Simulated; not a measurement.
A 46-atom cell of S vacancy + S vacancy (second shell) in monolayer 1H WS2, charge 0, off equilibrium (a step of a relaxation). The numbers are results of PBE, PAW (plane waves to 420 eV), not measurements. 3×3×1 Γ-centred k-points, no spin polarisation. The relaxation began from host sites, with small random moves.

```
46
Lattice="12.750 0.000 0.000 -6.375 11.041 0.000 0.000 0.000 20.000" Properties=species:S:1:pos:R:3 pbc="T T T"
W      0.065     1.877     9.796
S      1.579     0.877     8.260
W     -1.533     4.576     9.936
S     -0.039     3.692     8.262
W     -3.189     7.361    10.041
S     -1.544     6.378    11.551
S     -1.623     6.437     8.420
W     -4.774    10.186     9.934
S     -3.218     9.277    11.550
S     -3.204     9.177     8.419
W      3.084     1.799     9.883
S      4.645     0.929    11.533
S      4.797     0.945     8.410
W      1.510     4.535     9.883
S      2.953     3.545    11.521
S      3.198     3.687     8.392
W      0.001     7.335     9.977
S      1.534     6.323    11.534
S      1.624     6.444     8.409
W     -1.617    10.136     9.977
S     -0.023     9.188    11.556
S      0.020     9.213     8.440
W      6.358     1.846    10.056
S      8.007     0.937    11.599
S      7.974     0.938     8.485
W      4.734     4.573    10.086
S      6.350     3.661    11.656
S      6.362     3.697     8.527
W      3.185     7.346    10.056
S      4.752     6.429    11.655
S      4.790     6.421     8.527
W      1.608    10.130    10.037
S      3.222     9.227    11.600
S      3.205     9.197     8.484
W      9.623     1.863    10.017
S     11.376     1.047    11.512
S     11.158     0.920     8.370
W      7.973     4.598    10.097
S      9.684     3.682    11.587
S      9.540     3.703     8.455
W      6.376     7.365    10.097
S      7.988     6.452    11.656
S      7.944     6.425     8.521
W      4.832    10.161    10.016
S      6.437     9.306    11.586
S      6.382     9.168     8.454
```

Task: Which atoms (counted from 1) feel the largest forces, and how much energy is released by the end of this relaxation?

Result: 
| atom | Fx | Fy | Fz | size (eV/Å) |
|---|---|---|---|---|
| W1 | 0.00 | 0.01 | 0.30 | 0.30 |
| W41 | 0.01 | 0.01 | -0.21 | 0.21 |
| W38 | 0.01 | 0.00 | -0.21 | 0.21 |
| W14 | -0.06 | -0.05 | 0.17 | 0.19 |
| W26 | -0.02 | -0.01 | -0.18 | 0.18 |
| W11 | -0.05 | -0.01 | 0.16 | 0.16 |
Relaxation lowers the energy by 0.029 eV.
